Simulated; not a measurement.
A structure of PtTe2 on PtTe2 (PtTe2 octahedral (1T); facing Te atop Te, which symmetry holds and which is mostly a maximum against sliding) off equilibrium:

```yaml
crystal:
  lattice:
    - [3.97348, 0.00000, 0.00000]
    - [-1.98674, 3.44113, 0.00000]
    - [0.00000, 0.00000, 26.66000]
  atoms:
    - { symbol: Te, position: [0.66667, 0.33333, 0.33758] }
    - { symbol: Pt, position: [0.00000, 0.00000, 0.38972] }
    - { symbol: Te, position: [0.33333, 0.66667, 0.44186] }
    - { symbol: Te, position: [0.33333, 0.66667, 0.55814] }
    - { symbol: Pt, position: [0.66667, 0.33333, 0.61028] }
    - { symbol: Te, position: [0.00000, 0.00000, 0.66242] }
```

The numbers are results of PBE (plane waves to 420 eV, PAW), not measurements. No spin–orbit coupling. Its k-point mesh 12×12×1, Fermi–Dirac width 0.05 eV. A dipole correction is on.

Problem. What forces act on the atoms (eV/Å, in the order given)?

Solution. 
```tsv
atom	Fx	Fy	Fz
Te1	0.000	0.000	-0.378
Pt2	0.000	0.000	0.012
Te3	0.000	0.000	-0.297
Te4	0.000	0.000	0.297
Pt5	0.000	0.000	-0.012
Te6	0.000	0.000	0.378
```
